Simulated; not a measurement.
## ZrB2: response to strain

Base system: ZrB₂ (space group P6/mmm, No. 191; a = 3.1714 Å, c = 3.5418 Å; relaxed with 0.1 eV smearing). Axes: x lies along a and z along c of the hexagonal cell.

Strains are applied to the cell and any free atomic positions relax.

All numbers come from DFT with PBE, PAW potentials and a 420 eV plane-wave cutoff, no spin-orbit coupling.

Notes on the quantities. energy relative to the base: free energy F; pressure: mean of the normal stresses, compression positive.

```json
[
 {"case": "base", "shortest interatomic distance": "1.831 Å", "energy relative to the base": "0 meV/atom", "pressure": "0.0 GPa"},
 {"case": "uniaxial strain ε_xx = −3.00 %", "shortest interatomic distance": "1.788 Å", "energy relative to the base": "+17 meV/atom", "pressure": "8.1 GPa"},
 {"case": "uniaxial strain ε_xx = −2.50 %", "shortest interatomic distance": "1.795 Å", "energy relative to the base": "+12 meV/atom", "pressure": "6.7 GPa"},
 {"case": "uniaxial strain ε_xx = −2.00 %", "shortest interatomic distance": "1.802 Å", "energy relative to the base": "+7.5 meV/atom", "pressure": "5.2 GPa"},
 {"case": "uniaxial strain ε_xx = −1.00 %", "shortest interatomic distance": "1.817 Å", "energy relative to the base": "+1.8 meV/atom", "pressure": "2.5 GPa"},
 {"case": "uniaxial strain ε_xx = −0.50 %", "shortest interatomic distance": "1.824 Å", "energy relative to the base": "+0.5 meV/atom", "pressure": "1.3 GPa"},
 {"case": "uniaxial strain ε_xx = +0.50 %", "shortest interatomic distance": "1.830 Å", "energy relative to the base": "+0.4 meV/atom", "pressure": "-1.2 GPa"},
 {"case": "uniaxial strain ε_xx = +1.00 %", "shortest interatomic distance": "1.829 Å", "energy relative to the base": "+1.8 meV/atom", "pressure": "-2.4 GPa"},
 {"case": "uniaxial strain ε_xx = +1.50 %", "shortest interatomic distance": "1.828 Å", "energy relative to the base": "+3.9 meV/atom", "pressure": "-3.5 GPa"},
 {"case": "uniaxial strain ε_xx = +3.00 %", "shortest interatomic distance": "1.824 Å", "energy relative to the base": "+15 meV/atom", "pressure": "-6.7 GPa"}
]
```

No phonon test of stability was made. All final runs are without spin polarisation.
